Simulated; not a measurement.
The parent structure is SrIF (space group P4/nmm, No. 129; a cell from a computed database, its experimental status unchecked; layered, stacked along the Cartesian z axis).

```
CELL_PARAMETERS angstrom
      4.20040     0.00000     0.00000
      0.00000     4.20040     0.00000
      0.00000     0.00000     8.91687
ATOMIC_POSITIONS crystal
  Sr 0.50000 0.00000 0.14940
  Sr 0.00000 0.50000 0.85060
  I  0.50000 0.00000 0.66970
  I  0.00000 0.50000 0.33030
  F  0.50000 0.50000 0.00000
  F  0.00000 0.00000 0.00000
```

Levels (PAW): PBEsol (420 eV, no spin-orbit coupling); HSE06 (420 eV, no SOC).

The geometry is relaxed with PBEsol.

- PBEsol lowest conduction level above the VBM at special points: Γ 4.34 eV; Z 4.52 eV; M 4.78 eV

### Question
Predict the lowest conduction level above the VBM at special points from HSE06.

### Answer
The lowest conduction level above the VBM at special points goes from Γ 4.34 eV; Z 4.52 eV; M 4.78 eV to Γ 5.51 eV; Z 5.71 eV; M 5.92 eV.

Single points use the geometry relaxed with PBEsol. The levels and masses belong to the bands next to the band gap. Whether these cells are dynamically stable was not tested. No dispersion term is included in the PBEsol runs.
